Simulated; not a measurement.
Subject: the formation energy of Zn4TeS3 (P-4m2) from the elements. Reaction: 3 S (Fddd) + Te (P3₁21) + 4 Zn (hcp) → Zn4TeS3 (P-4m2). The sign is products less reactants. The value is per atom of the solid.

Zn4TeS3 (P-4m2), 8 atoms in the cell; this is a structure built by hand that this text hasn't matched to a measured one, k-point mesh 8×8×4 on the run's own vectors.
```xyz
8
Lattice="3.9418 0.0000 0.0000 0.0000 3.9414 0.0000 0.0000 0.0000 11.0276" Properties=species:S:1:pos:R:3 pbc="T T T"
Zn     0.0000     0.0000     0.0800
S      1.9709     0.0000     1.3667
Zn     1.9709     1.9707     2.6524
S      0.0000     1.9707     3.9309
Zn     0.0000     0.0000     5.2119
S      1.9709     0.0000     6.4952
Zn     1.9709     1.9707     7.7845
Te     0.0000     1.9707     9.4446
```

S (Fddd), 32 atoms in the cell, k-point mesh 4×4×4 on the run's own vectors. Conventional cell: a = 10.321 Å, b = 12.692 Å, c = 24.375 Å, α = β = γ = 90.00°.

Te (P3₁21), 3 atoms in the cell, k-point mesh 12×12×6 on the run's own vectors. Conventional cell: a = 4.3164 Å, b = 4.3164 Å, c = 5.9666 Å, α = 90.00°, β = 90.00°, γ = 120.00°.

Zn (hcp, P6₃/mmc), 2 atoms in the cell, k-point mesh 30×30×12 on the run's own vectors. Conventional cell: a = b = 2.6183 Å, c = 4.8027 Å, α = β = 90.00°, γ = 120.00°.

All numbers come from an electronic-structure code, plane waves with PAW, the program's default PAW set, cutoff 500 eV for the r2SCAN single points and 420 eV for the PBE+D3(BJ) relaxations. The structures are at rest with PBE+D3(BJ); other levels are single points on them. Neutral cells; Fermi-Dirac smearing of at most 0.10 eV in the solids, energies taken to zero width. The lattices are those relaxed with PBE+D3(BJ), so at other levels the solids can be strained. Larger cells are relaxed from a start prepared with the learned potential CHGNet, on a coarser mesh till forces fall under 0.03 eV/Å, which some starts already meet. A dispersion term (D3(BJ), or D4 for r2SCAN) was computed beside these levels and is taken off wherever the name lacks it. The PAW files were made for PBE and serve at the other functionals too. Space groups of crystals are read within 0.01 Å. Nuclei at rest; no vibrational terms. The structures are the rest points that the relaxations reached, not proven lowest. The runs are scalar-relativistic, without spin-orbit coupling.

### Question
Give the value at the level r2SCAN.

### Answer
-0.84 eV/atom, for 3 S (Fddd) + Te (P3₁21) + 4 Zn (hcp) → Zn4TeS3 (P-4m2).
